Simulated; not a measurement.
Results of PBEsol (plane waves, PAW) for C (R-3m, No. 166, 4 atoms in the cell; start mp-2516584; another form than the element's usual one).

Run with plane-wave cutoff 520 eV, 16×16×16 k mesh, Fermi–Dirac smearing 0.01 eV, scalar-relativistic PAW data made under PBE.

Cell (relaxed at this level):

```
CELL_PARAMETERS angstrom
      1.22930     0.70974     7.76904
     -1.22930     0.70974     7.76904
      0.00000    -1.41947     7.76904
ATOMIC_POSITIONS crystal
  C  0.92153 0.92153 0.92153
  C  0.07847 0.07847 0.07847
  C  0.25486 0.25486 0.25486
  C  0.74514 0.74514 0.74514
```

**Question.** Give the computed band gap and Γ–Γ gap.

**Answer.** 
band gap: 0.84 eV (on the SCF k mesh)
Γ–Γ gap: 6.25 eV

Note: the relaxation could not lower the start's symmetry, so the cell can be a saddle point above a distorted one.

The computed numbers hold no vibrational or temperature effects.

The result took around 4 core-minutes (rough).

A start named mp-… is a Materials Project structure, which need not be a measured phase.

The program is a first-principles code.
